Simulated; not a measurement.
A structure of (Al,Ga)2O3 alloy cell Al5Ga7O18 (corundum start) off equilibrium:

```yaml
crystal:
  lattice:
    - [4.95357, 0.00000, 0.00000]
    - [-2.47678, 4.28992, 0.00000]
    - [0.00000, 0.00000, 13.40636]
  atoms:
    - { symbol: Ga, position: [0.00000, 0.00000, 0.85572] }
    - { symbol: Al, position: [0.66667, 0.33333, 0.18261] }
    - { symbol: Ga, position: [0.33333, 0.66667, 0.52991] }
    - { symbol: Ga, position: [0.00000, 0.00000, 0.35608] }
    - { symbol: Al, position: [0.66667, 0.33333, 0.68714] }
    - { symbol: Ga, position: [0.33333, 0.66667, 0.02008] }
    - { symbol: Ga, position: [0.00000, 0.00000, 0.14417] }
    - { symbol: Ga, position: [0.66667, 0.33333, 0.47955] }
    - { symbol: Al, position: [0.33333, 0.66667, 0.81177] }
    - { symbol: Al, position: [0.00000, 0.00000, 0.65360] }
    - { symbol: Al, position: [0.66667, 0.33333, 0.97822] }
    - { symbol: Ga, position: [0.33333, 0.66667, 0.30957] }
    - { symbol: O, position: [0.03185, 0.66756, 0.41794] }
    - { symbol: O, position: [0.68798, 0.99656, 0.74897] }
    - { symbol: O, position: [0.37332, 0.33184, 0.08033] }
    - { symbol: O, position: [0.63571, 0.96814, 0.41794] }
    - { symbol: O, position: [0.30858, 0.31202, 0.74897] }
    - { symbol: O, position: [0.95852, 0.62668, 0.08033] }
    - { symbol: O, position: [0.96391, 0.31989, 0.58962] }
    - { symbol: O, position: [0.62955, 0.65153, 0.91387] }
    - { symbol: O, position: [0.31719, 0.01271, 0.24645] }
    - { symbol: O, position: [0.68011, 0.64402, 0.58962] }
    - { symbol: O, position: [0.34847, 0.97802, 0.91387] }
    - { symbol: O, position: [0.98729, 0.30448, 0.24645] }
    - { symbol: O, position: [0.35599, 0.03609, 0.58962] }
    - { symbol: O, position: [0.02198, 0.37045, 0.91387] }
    - { symbol: O, position: [0.69552, 0.68281, 0.24645] }
    - { symbol: O, position: [0.33244, 0.36429, 0.41794] }
    - { symbol: O, position: [0.00344, 0.69142, 0.74897] }
    - { symbol: O, position: [0.66816, 0.04148, 0.08033] }
```

These are PBE (plane waves to 420 eV, PAW) values and carry that method's errors. Spin–orbit coupling is left out. Its k-point mesh 5×5×2, Fermi–Dirac width 0.01 eV.

### Question
What forces act on the atoms (eV/Å, in the order given), and what is the pressure?

### Answer
```
atom      Fx      Fy      Fz
----  ------  ------  ------
Ga1    0.000   0.000   0.168
Al2    0.000   0.000   0.025
Ga3    0.000   0.000  -0.176
Ga4    0.000   0.000  -0.053
Al5    0.000   0.000  -0.053
Ga6    0.000   0.000   0.051
Ga7    0.000   0.000  -0.029
Ga8    0.000   0.000  -0.032
Al9    0.000   0.000   0.168
Al10   0.000   0.000  -0.052
Al11   0.000   0.000  -0.074
Ga12   0.000   0.000   0.129
O13    0.028  -0.011   0.029
O14   -0.072  -0.007  -0.061
O15   -0.132  -0.019   0.005
O16   -0.023  -0.019   0.029
O17    0.030   0.066  -0.061
O18    0.050   0.124   0.005
O19    0.016   0.069  -0.030
O20    0.036   0.026  -0.038
O21   -0.012  -0.055   0.070
O22   -0.068  -0.021  -0.030
O23   -0.041   0.018  -0.038
O24    0.054   0.017   0.070
O25    0.052  -0.048  -0.030
O26    0.005  -0.044  -0.038
O27   -0.042   0.038   0.070
O28   -0.005   0.030   0.029
O29    0.042  -0.059  -0.061
O30    0.083  -0.105   0.005
```

Pressure: 0.39 GPa.
